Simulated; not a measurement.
Pressure series in MoSe2

Take MoSe₂ in the 2H-MoS2 type structure (space group P6_3/mmc, No. 194; a = 3.2771 Å, c = 12.7318 Å; layered, stacked along the Cartesian z axis) as the base.

Cell and atoms are relaxed at each pressure.

Levels (PAW): PBE-D3(BJ) (420 eV, scalar-relativistic without spin-orbit coupling); r2SCAN+rVV10 (500 eV, no SOC).

The base cell above is that of PBE-D3(BJ); each level relaxes its own structures.

```json
[
 {"case": "pressure −1 GPa", "c/a ratio, PBE-D3(BJ)": "3.936", "c/a ratio, r2SCAN+rVV10": "4.051"},
 {"case": "pressure 0.9 GPa", "c/a ratio, PBE-D3(BJ)": "3.854", "c/a ratio, r2SCAN+rVV10": "3.914"},
 {"case": "pressure 2.1 GPa", "c/a ratio, PBE-D3(BJ)": "3.825", "c/a ratio, r2SCAN+rVV10": "3.872"},
 {"case": "pressure 4.5 GPa", "c/a ratio, PBE-D3(BJ)": "3.790", "c/a ratio, r2SCAN+rVV10": "3.821"},
 {"case": "pressure 9 GPa", "c/a ratio, PBE-D3(BJ)": "3.757", "c/a ratio, r2SCAN+rVV10": "3.773"},
 {"case": "pressure 15 GPa", "c/a ratio, PBE-D3(BJ)": "3.742", "c/a ratio, r2SCAN+rVV10": "3.744"},
 {"case": "pressure 22.5 GPa", "c/a ratio, PBE-D3(BJ)": "3.738", "c/a ratio, r2SCAN+rVV10": "3.732"},
 {"case": "pressure 30 GPa", "c/a ratio, PBE-D3(BJ)": "3.739", "c/a ratio, r2SCAN+rVV10": "3.729"}
]
```

The two levels differ by at most about 0.115. Near ties aside, they put the cases in the same order.

The mesh was chosen for an insulator and is coarse for the gapless case. Load acts through the strain it causes; cell and atoms are relaxed under it. No phonon test of stability was made. No other phases were tried under pressure. All final runs are without spin polarisation.
